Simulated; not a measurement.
A structure of (MgO)4/(ScN)10 rock salt (110) superlattice on ScN off equilibrium:

```xyz
28
Lattice="3.1901 0.0000 0.0000 0.0000 4.5113 0.0000 0.0000 0.0000 21.6827" Properties=species:S:1:pos:R:3 pbc="T T T"
Mg     0.0000     0.0000     0.0000
O      0.0000     2.2557     0.0000
Mg     1.5950     2.2557     1.4331
O      1.5950     0.0000     1.4331
Mg     0.0000     0.0000     2.8661
O      0.0000     2.2557     2.8661
Mg     1.5950     2.2557     4.2992
O      1.5950     0.0000     4.2992
Sc     0.0000     0.0000     5.8133
N      0.0000     2.2557     5.8133
Sc     1.5950     2.2557     7.4083
N      1.5950     0.0000     7.4083
Sc     0.0000     0.0000     9.0033
N      0.0000     2.2557     9.0033
Sc     1.5950     2.2557    10.5984
N      1.5950     0.0000    10.5984
Sc     0.0000     0.0000    12.1934
N      0.0000     2.2557    12.1934
Sc     1.5950     2.2557    13.7885
N      1.5950     0.0000    13.7885
Sc     0.0000     0.0000    15.3835
N      0.0000     2.2557    15.3835
Sc     1.5950     2.2557    16.9785
N      1.5950     0.0000    16.9785
Sc     0.0000     0.0000    18.5736
N      0.0000     2.2557    18.5736
Sc     1.5950     2.2557    20.1686
N      1.5950     0.0000    20.1686
```

Computed with PBE (plane waves to 420 eV, PAW). Scalar-relativistic, without spin–orbit coupling. Its k-point mesh 10×7×2, Fermi–Dirac width 0.01 eV.

Task: What forces act on the atoms (eV/Å, in the order given), and what is the pressure?

Result: 
```
atom     Fx     Fy      Fz
----  -----  -----  ------
Mg1   0.000  0.000  -0.701
O2    0.000  0.000   0.246
Mg3   0.000  0.000   0.239
O4    0.000  0.000   0.327
Mg5   0.000  0.000  -0.239
O6    0.000  0.000  -0.327
Mg7   0.000  0.000   0.701
O8    0.000  0.000  -0.246
Sc9   0.000  0.000   1.069
N10   0.000  0.000   0.381
Sc11  0.000  0.000  -0.439
N12   0.000  0.000  -0.371
Sc13  0.000  0.000   0.114
N14   0.000  0.000   0.134
Sc15  0.000  0.000  -0.039
N16   0.000  0.000  -0.067
Sc17  0.000  0.000   0.033
N18   0.000  0.000   0.039
Sc19  0.000  0.000  -0.033
N20   0.000  0.000  -0.039
Sc21  0.000  0.000   0.039
N22   0.000  0.000   0.067
Sc23  0.000  0.000  -0.114
N24   0.000  0.000  -0.134
Sc25  0.000  0.000   0.439
N26   0.000  0.000   0.371
Sc27  0.000  0.000  -1.069
N28   0.000  0.000  -0.381
```

Pressure: -1.81 GPa.
